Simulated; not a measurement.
# AlN, response to strain

Base system: AlN in the wurtzite structure (space group P6_3mc, No. 186; a = 3.1298 Å, c = 5.0173 Å). Axes: x lies along a and z along c of the hexagonal cell.

Strains are applied to the cell and any free atomic positions relax; under biaxial strain the out-of-plane vector relaxes too; under stress the whole cell relaxes.

Levels (PAW, earlier PAW set): PBE (420 eV, no spin-orbit coupling); r2SCAN (500 eV, no spin-orbit coupling).

The base cell above is that of PBE; each level relaxes its own structures.

| case | shift of the gap caused by the change, PBE | shift of the gap caused by the change, r2SCAN |
|---|---|---|
| biaxial strain +2.36 %, plane normal [001], relaxed out of plane | -0.47 eV | -0.50 eV |
| isotropic strain +2.31 % | -0.57 eV | -0.61 eV |
| uniaxial strain ε_yy = +1.36 % | -0.15 eV | -0.16 eV |
| uniaxial strain ε_zz = −3.17 % | +0.09 eV | +0.09 eV |
| uniaxial stress, 2 GPa tension along z | 0.00 eV | 0.00 eV |

The two levels differ by at most about 0.04 eV. They put the cases in the same order.

Stability under load was not tested beyond the relaxation.
